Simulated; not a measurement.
Subject: the formation energy of SnS2 (CdI2 type, P-3m1) from the elements. Reaction: 2 S (Fddd) + Sn (white tin) → SnS2 (CdI2 type). Negative: the products are lower in energy. The value is per atom of the solid.

SnS2 (CdI2 type, P-3m1), 3 atoms in the cell, k-point mesh 12×12×6 on the run's own vectors.
```cif
data_S2Sn
_chemical_formula_sum 'Sn1 S2'
_space_group_name_H-M_alt 'P-3m1'
_space_group_IT_number 164
_space_group_name_Hall '-P 3 2"'
_cell_length_a 3.66898
_cell_length_b 3.66898
_cell_length_c 5.80960
_cell_angle_alpha 90.000
_cell_angle_beta 90.000
_cell_angle_gamma 120.000
loop_
_atom_site_label
_atom_site_type_symbol
_atom_site_symmetry_multiplicity
_atom_site_Wyckoff_symbol
_atom_site_fract_x
_atom_site_fract_y
_atom_site_fract_z
_atom_site_occupancy
Sn1 Sn 1 a 0.00000 0.00000 0.00000 1
S1 S 2 d 0.33333 0.66667 0.25440 1
```

S (Fddd), 32 atoms in the cell, k-point mesh 4×4×4 on the run's own vectors. Conventional cell: a = 10.3211 Å, b = 12.6924 Å, c = 24.3750 Å, α = 90.00°, β = 90.00°, γ = 90.00°.

Sn (white tin, I4₁/amd), 2 atoms in the cell, k-point mesh 22×22×22 on the run's own vectors. Conventional cell: a = b = 5.8626 Å, c = 3.1683 Å, α = β = γ = 90.00°.

Computed with an electronic-structure code (plane waves, PAW), the program's default PAW set, cutoff 500 eV. The structures are at rest with PBE+D3(BJ); other levels are single points on them, but for the rows marked own geometry. Neutral cells; Fermi-Dirac smearing of at most 0.10 eV in the solids, energies taken to zero width. The lattices are those relaxed with PBE+D3(BJ), so at other levels the solids can be strained, which adds to the spread. Larger cells are relaxed from a start prepared with the learned potential CHGNet, on a coarser mesh till forces fall under 0.03 eV/Å, which some starts already meet. Nuclei at rest; no vibrational terms. Cells are local rest points, mostly with their start's symmetry. The runs are scalar-relativistic, without spin-orbit coupling.

Question: What is the computed value (r2SCAN+D4)?

Answer: -0.54 eV/atom, for 2 S (Fddd) + Sn (white tin) → SnS2 (CdI2 type).

Question: What do the other levels give, and how wide is the spread?

Answer: 
```tsv
Level	value (eV/atom)	less r2SCAN+D4
r2SCAN+D4 (own geometry)	-0.55	-0.01
```

The levels shown span only 0.01 eV/atom, too little to tell them apart.

The program is an electronic-structure code.
